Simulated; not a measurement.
Defect migration in RbAlF4 (P4/mmm): F vacancy, charge state +1. Calculation: PBE, PAW (plane waves to 420 eV).

Settings: 108 host sites, the relaxed PBE lattice, the Γ point alone, smearing 0.01 eV, spin-restricted, no image-charge correction. No zero-point or tunnelling terms. The charge state is imposed; whether it is stable for some Fermi level was not computed. Forms of the defect that were not tried may lie lower.

Barriers: single points on a 2×2×2 k-point mesh shifted by half a step at the bands' geometries.

The step: one F atom jumps into the vacancy from a nearby F site. Atoms about the jump, Cartesian Å from the middle of the jump, before and after:

```csv
atom,x0,y0,z0,x1,y1,z1
F1,0.00,0.00,1.26,0.00,0.00,-1.26
Rb2,-1.94,-1.94,0.13,-1.94,-1.94,-0.14
Rb3,1.94,-1.94,0.14,1.94,-1.94,-0.13
Rb4,1.94,1.95,0.14,1.94,1.94,-0.14
Rb5,-1.94,1.94,0.14,-1.94,1.95,-0.14
```

Task: Where do these atoms stand at the saddle point, and how high is it?

Result: 
```csv
atom,x,y,z
F1,0.00,0.01,0.00
Rb2,-1.91,-1.91,0.00
Rb3,1.92,-1.90,0.00
Rb4,1.91,1.92,0.00
Rb5,-1.92,1.92,0.00
```
It lies 0.78 eV above the start and 0.78 eV above the end. The saddle point's order was not checked, and it lies on a symmetry element of the cell, where a band can be held.
